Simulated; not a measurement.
A short convergence ladder for ZrV₂Ga₄ (I4/mmm, 7 atoms in the cell)

```xyz
7
Lattice="-3.2012 3.2012 2.5684 3.2012 -3.2012 2.5684 3.2012 3.2012 -2.5684" Properties=species:S:1:pos:R:3 pbc="T T T"
Zr     0.0000     0.0000     0.0000
V      0.0000     3.2012     1.2842
V      3.2012     0.0000     1.2842
Ga     1.9403     1.9403     0.0000
Ga     1.2609     1.2609     2.5684
Ga     1.2609    -1.2609     2.5684
Ga    -1.2609     1.2609     2.5684
```

Base method: LDA (PW92), default PAW files made with PBE (plane waves).

Base settings: basis.ecutwfc = 420 eV; kpoints.mp_grid.grid = 6 6 6; hamiltonian.xc = lda; hamiltonian.pseudopotentials = {kind: paw} (the program's default PAW files); scf.occupations.method = fermi_dirac; scf.occupations.width = 0.1 eV.

Core times come from one kind of shared machine, to one figure; runs under 30 s give none.

**The force threshold of a relaxation**

On ZrV₂Ga₄ (I4mm, 7 atoms in the cell): one atom moved by 0.15 angstrom.

In this ladder: relax = atoms.

The mesh stays at the base's, so the ladder's end is converged at best in this setting alone.

Only quantities that move along the ladder and can be compared are tabulated.

| relax.f_tol | largest force left (eV/Å) | relaxation steps | core time / last (rough) |
|---|---|---|---|
| 0.2 eV/Å | 0.0099 | 3 | 0.5 |
| 0.05 eV/Å | 0.0098 | 4 | 0.6 |
| 0.02 eV/Å | 0.0112 | 4 | 0.6 |
| 0.005 eV/Å | 0.0060 | 5 | 0.8 |
| 0.001 eV/Å | 0.0000 | 7 | 1 |

Coarsest relax.f_tol in the table that leaves a largest force below 0.005 eV/Å: 0.001 eV/Å. At 0.005 eV/Å, 0.0060 eV/Å is left: the table gives the length of an atom's force vector, which can exceed the threshold while each of its components is below it.

On the base run: the starting cell comes from a database of computed structures (which also holds hypothetical and non-ambient phases and stackings), without a prior relaxation at this level. Its lattice was rescaled by up to half a per cent. Spin polarisation is off. In the base run, with a pressure of about -5 GPa the cell is away from its equilibrium volume at this level.

Keys are those of the program.
